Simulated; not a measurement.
**InSb (model structure, started from the beta GaS type, P6₃/mmc, No. 194, 8 atoms in the cell): formation enthalpy by level of theory**

No measured value is used here.

```csv
level (code),value (eV/atom)
PBE,0.123
PBEsol,0.179
PBE-D3(BJ),(withheld)
```

Q: What belongs in the gaps?

A: 
- PBE-D3(BJ), value (eV/atom): 0.201

Density-functional levels without +SOC have no spin–orbit coupling, which shifts binding energies of heavy elements. Each level is taken at its own relaxed cell, and these differ in shape: PBEsol ended in a narrower, taller cell (a = 4.44 Å, c = 15.49 Å) than PBE (4.88 and 13.95 Å) and PBE-D3(BJ) (4.80 and 13.76 Å), so its value doesn't compare the functionals on one structure. The program's density-functional and Hartree–Fock values are scalar-relativistic unless marked +SOC, with PAW data made under PBE.

A model structure was made by putting elements into a prototype or built by hand; it is no filed structure, need not be a known phase, and can be a saddle point held by its symmetry.
